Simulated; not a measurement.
Base system: AlAs in the zinc blende structure (space group F-43m, No. 216; a = 5.678 Å).

The change: a negative pressure, −2 GPa.

Levels (PAW): r2SCAN (500 eV, no SOC); HSE06+SOC (420 eV, noncollinear with spin-orbit coupling).

The geometry is relaxed with r2SCAN.

r2SCAN valence-band top at Γ: 0.00, 0.00, 0.00 eV
r2SCAN band gap: 1.85 eV

Question: What does HSE06+SOC give at this geometry for the valence-band top at Γ and band gap?

Answer: The valence-band top at Γ (three highest Kramers pairs, from the VBM) goes from 0.00, 0.00, 0.00 eV to 0.00, 0.00, -0.32 eV; the band gap goes up by 0.18 eV to 2.03 eV. The threefold valence maximum splits by Δso ≈ 0.32 eV.

Single points use the geometry relaxed with r2SCAN. Their cutoffs differ, which shifts pressures a little. HSE06 gaps are upper bounds (no full band path). Differences between runs with and without spin-orbit coupling are approximate. Load acts through the strain it causes; cell and atoms are relaxed under it. Whether these cells are dynamically stable was not tested.
